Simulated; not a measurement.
Unnamed-code run on LaO₂ (P2_1/m, 6 atoms in the cell): self-consistent single point

Level of theory: LDA (PW92), default PAW files made with PBE (plane waves; the unnamed code).

This input was run:

Unnamed-code input:
```yaml
# LaO2
crystal:
  lattice:
    - [4.32003100, 0.00000000, 0.00000000]
    - [0.00000000, 3.94590200, 0.00000000]
    - [-1.10215400, 0.00000000, 6.28706600]
  atoms:
    - { symbol: La, position: [0.80470000, 0.75000000, 0.19946000] }
    - { symbol: La, position: [0.19530000, 0.25000000, 0.80054000] }
    - { symbol: O, position: [0.17309000, 0.75000000, 0.54551000] }
    - { symbol: O, position: [0.82691000, 0.25000000, 0.45449000] }
    - { symbol: O, position: [0.25542000, 0.75000000, 0.03086000] }
    - { symbol: O, position: [0.74458000, 0.25000000, 0.96914000] }
basis:
  ecutwfc: 420.0
kpoints:
  mp_grid: { grid: [7, 7, 4] }
hamiltonian:
  xc: lda
  pseudopotentials: { kind: paw }
scf:
  occupations: { method: gaussian, width: 0.1 }
output:
  forces: true
  eigenvalues: true
  stress: true
```

The program printed (abridged):

```
WARN dft: RAYON_NUM_THREADS=1 ignored (pool sized by the plan → 1); use --threads N
Pseudopotentials: kind: paw
Pseudopotential: La, paw, valence charge 11
Pseudopotential: O, paw, valence charge 6
Crystal: 6 atoms, lattice volume = 107.172 Å³
Basis set: ecut = 420 eV, 2103 PW (Γ)
Bands: 29, of which v1, the nominal top of the filled ones, is band 23 counted from 1 (22 counted from 0)
Symmetry: 4 space group operations
Space group: P21/m (ITA 11), of the structure as read, at distance tolerance 4.8e-5 Å
k-points: 60 of 196
PAW frozen core: La, regenerated for the run's functional, and the local potential with it
PAW frozen core: O, regenerated for the run's functional, and the local potential with it
Initial density: superposition of atomic densities (neutral atoms: chi_scale 0, normalization atom), corrected by the library's trained network
Initial wavefunctions: pseudopotential atomic-orbital guess
Eigensolver: davidson
Functional: x = slater, c = lda
SCF iter   1: F=—  HF=-14378.268317 eV  |F-HF|=—  |Δ(HF+E_count)|=         —  Δρ=2.03e-2  dr2=5.43e-1  ethr=1.77e-3  ⟨swp⟩=5.2  Hψ=7762  notcnv=0  defer=27
all-band conjugate gradients solve this SCF's bands
preconditioner: auto → LDOS
SCF iter   2: F=—  HF=-14378.200135 eV  |F-HF|=—  |Δ(HF+E_count)|=   6.82e-2  Δρ=1.22e-2  dr2=1.14e-1  ethr=1.18e-3  ⟨swp⟩=3.9  Hψ=3518  notcnv=0  defer=53
SCF iter   3: F=—  HF=-14378.192753 eV  |F-HF|=—  |Δ(HF+E_count)|=   7.38e-3  Δρ=8.00e-3  dr2=9.07e-2  ethr=2.47e-4  ⟨swp⟩=2.4  Hψ=2984  notcnv=0  defer=53
SCF iter   4: F=—  HF=-14378.185071 eV  |F-HF|=—  |Δ(HF+E_count)|=   7.68e-3  Δρ=2.76e-3  dr2=4.43e-3  ethr=1.97e-4  ⟨swp⟩=1.6  Hψ=1768  notcnv=0  defer=53
SCF iter   5: F=—  HF=-14378.184512 eV  |F-HF|=—  |Δ(HF+E_count)|=   5.59e-4  Δρ=8.12e-4  dr2=5.15e-4  ethr=9.64e-6  ⟨swp⟩=2.6  Hψ=3056  notcnv=0  defer=53
SCF iter   6: F=—  HF=-14378.184456 eV  |F-HF|=—  |Δ(HF+E_count)|=   5.54e-5  Δρ=1.68e-4  dr2=6.70e-5  ethr=1.12e-6  ⟨swp⟩=2.3  Hψ=2482  notcnv=0  defer=53
SCF iter   7: F=—  HF=-14378.184453 eV  |F-HF|=—  |Δ(HF+E_count)|=   3.69e-6  Δρ=4.60e-5  dr2=1.90e-6  ethr=1.46e-7  ⟨swp⟩=1.1  Hψ=1743  notcnv=0  defer=52
SCF iter   8: F=—  HF=-14378.184453 eV  |F-HF|=—  |Δ(HF+E_count)|=   1.19e-7  Δρ=1.29e-5  dr2=1.46e-7  ethr=4.13e-9  ⟨swp⟩=2.5  Hψ=3019  notcnv=0  defer=52
SCF iter   9: F=-14378.184453 eV  HF=-14378.184453 eV  |F-HF|=4.63e-8  |Δ(HF+E_count)|=   2.41e-8  Δρ=5.92e-6  dr2=5.15e-8  ethr=2.17e-10  ⟨swp⟩=14.7  Hψ=9538  notcnv=0
SCF 1 converged in 9 iterations: F = -14378.184453 eV  dr2 = 5.15e-8
SCF converged after 9 iterations
Free energy (F): -14378.184453 eV
Harris-Foulkes:  -14378.184453 eV  (|F-HF|=4.63e-8)
Internal energy: -14378.134812 eV  (E = F + TS)
E sigma→0 (E₀):  -14378.159633 eV
Entropy (-TS):   -0.049640 eV (-8.273 meV/atom)
Fermi energy:    6.096938 eV
--- Per-component energies (eV) ---
  E_band       = -142.912263
  E_kinetic    = 1069.806783
  E_local      = -2324.655694  (includes V_loc(G=0)·N_el)
  E_nonlocal   = 400.418609
  E_hartree    = 827.447066
  E_xc         = -563.708123
  E_vxc        = -663.738092  (∫ρ·V_xc dr)
  E_paw        = -11074.681916  (= ΣΔE_a)
  E_vpaw       = -279.646934  (= ΣTr[D̂ρ^β])
  E_aug_tail   = 0.009610  (compensation charges beyond the density's cutoff)
  E_ewald      = -2713.804267
  E_core_change = 1.033119  (= ΣΔE_core)
  E_smearing   = -0.049640  (= −TS)
  E_closure    = -0.000000  (closes the sum)
  Σ components = -14378.184453   (vs F -14378.184453, Δ=0.00e0)
--- Forces (eV/Å), atoms counted from 1 ---
  atom   1  La     0.08420354     0.00000000     0.54897623
  atom   2  La    -0.08420354     0.00000000    -0.54897623
  atom   3  O     -0.54981724     0.00000000    -0.17684036
  atom   4  O      0.54981724     0.00000000     0.17684036
  atom   5  O     -0.05127228     0.00000000    -0.06715327
  atom   6  O      0.05127228     0.00000000     0.06715327
  max |Σ_I F_I| component: 1.18e-16 eV/Å
--- Stress (GPa, compression-positive) ---
       -7.256668       0.000000      -1.109778
        0.000000      -7.390280       0.000000
       -1.109777       0.000000      -8.966556
  P = ⅓ Tr σ = -7.8712 GPa (-78.712 kbar)
  The stress holds the Pulay correction. Without it, at fixed plane waves, as pw.x and ABINIT print it: P = -8.4863 GPa
--- Band table (eV; the first three rows and the last of 60) ---
  k-point 0: bands = ["-23.3416", "-23.1412", "-10.9381", "-9.4843", "-9.1709", "-8.8385", "-7.2641", "-7.0627", "-6.7457", "-6.6500", "-6.6336", "-4.9542", "3.1095", "3.5621", "3.6087", "3.9804", "4.9734", "5.0786", "5.2090", "5.2623", "5.6768", [...]
  k-point 1: bands = ["-23.3288", "-23.1549", "-10.7802", "-9.7869", "-9.1501", "-8.8561", "-7.2208", "-7.0337", "-6.7353", "-6.6677", "-6.3673", "-5.1575", "3.2779", "3.4989", "3.8471", "4.2041", "4.5511", "4.5834", "5.3415", "5.3982", "5.5142", [...]
  k-point 2: bands = ["-23.3135", "-23.1712", "-10.4058", "-10.2804", "-9.1243", "-8.8875", "-7.1345", "-6.9980", "-6.8261", "-6.7083", "-5.7596", "-5.6440", "3.5605", "3.6013", "3.9122", "4.1488", "4.3275", "4.5892", "5.0387", "5.1567", "5.5945", [...]
  k-point 59: bands = ["-23.1628", "-23.1479", "-10.6675", "-10.6653", "-9.9535", "-9.5918", "-7.1930", "-7.0938", "-6.5028", "-6.3267", "-5.1526", "-5.1201", "3.4401", "3.5710", "4.3952", "4.6085", "4.8925", "5.1178", "5.2015", "5.4056", "5.5255", [...]
```

The run converged in 9 iterations. It was done without spin polarisation. The Fermi level cuts the top of the O 2p bands, which leaves holes there, so a magnetic state, not tried here, may lie lower in energy.

The starting cell comes from a database of computed structures (which also holds hypothetical and non-ambient phases and stackings), without a prior relaxation at this level. Its lattice was rescaled by up to half a per cent. With a pressure of about -8 GPa the cell is away from its equilibrium volume at this level. The unnamed code's pressure includes its estimate of the finite-basis (Pulay) stress. Without the estimate this run gives -8.49 GPa.
